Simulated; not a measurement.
Take Ta2N in the anti-CdI2 type structure (space group P-3m1, No. 164; a = 3.051 Å, c = 4.799 Å) as the base.

The other end (x = 1) is Ta2Sb (space group P-3m1, No. 164; a hypothetical phase, not in the database extracts checked): 19.22 Å³/atom, gap zero; this end may not be an ambient phase.

Level of theory: PBEsol-D3(BJ), no spin-orbit coupling.

For the base:

* **Shortest interatomic distance**: 4.054 bohr

Perturbation: Sb replaces 50.0 % of the N, ordered in a cell of 6 atoms (starting symmetry P2/m) and fully relaxed.

Starting cell:

```xyz
6
Lattice="-3.2822 0.0000 0.0000 0.0000 0.0000 -5.1631 0.0000 -5.6849 0.0000" Properties=species:S:1:pos:R:3 pbc="T T T"
N      0.0000     0.0000     0.0000
Sb    -1.6411    -2.8425     0.0000
Ta     0.0000    -3.7899    -3.8451
Ta    -1.6411    -0.9475    -3.8451
Ta    -1.6411    -4.7374    -1.3180
Ta     0.0000    -1.8950    -1.3180
```

Question: Estimate the effect on the shortest interatomic distance, mixing energy and deviation of the volume from the linear.

Answer: The shortest interatomic distance drops by 0.133 bohr, from 4.054 bohr to 3.921 bohr; the mixing energy amounts to +0.05 eV/atom (to 0.01 eV only: unlike meshes or grids) (against an end that may be hypothetical); the deviation of the volume from the linear (Vegard-type) interpolation is -0.9 %.

Each cell is one ordered arrangement of few atoms, which overstates ordering effects compared with a random alloy. Stability against distortions was not tested. The final runs are not spin-polarised. An odd electron count without spin: Ta2N and Ta2Sb. Ta2Sb changed shape or symmetry markedly on relaxing and may have left the parent's structure type. Under x(Sb) = 0.5, 6 atoms, P2/m the cell changed shape so far that it is another structure.
